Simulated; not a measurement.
Take Si in the diamond structure (space group Fd-3m, No. 227; a = 5.4703 Å) as the base.

The other end (x = 1) is Ge in the diamond structure (space group Fd-3m, No. 227): 23.91 Å³/atom, gap zero.

All numbers come from plane-wave PAW DFT at the PBE level (unnamed code 420 eV), no spin-orbit coupling.

Ge replaces a fraction x of Si; each row is one arrangement (x, atoms in the cell, starting space group or random), fully relaxed.

One change was made to it. Results:

The gap character (in this cell's own zone, which can be folded) comes out as indirect, Γ → N; the band gap decreases by 0.11 eV, from 0.61 eV to 0.50 eV; the deviation of the volume from the linear (Vegard-type) interpolation is -0.9 %; the shortest interatomic distance increases by 0.118 bohr to 4.594 bohr.

Task: Which change produced these results?
(A) x(Ge) = 0.667, 6 atoms, I-4m2
(B) x(Ge) = 0.625, 8 atoms, P-4m2
(C) x(Ge) = 0.5, 8 atoms, Amm2

Result: A, x(Ge) = 0.667, 6 atoms, I-4m2. For comparison, the gap character in the other runs: x(Ge) = 0.5, 8 atoms, Amm2 gives indirect, Γ → T; x(Ge) = 0.625, 8 atoms, P-4m2 gives indirect, Γ → X.

Each cell is one ordered arrangement of few atoms, which overstates ordering effects compared with a random alloy. No phonon test of stability was made. The zero or small gap of Ge can change with the level of theory. k-point labels follow each cell's own Brillouin zone.
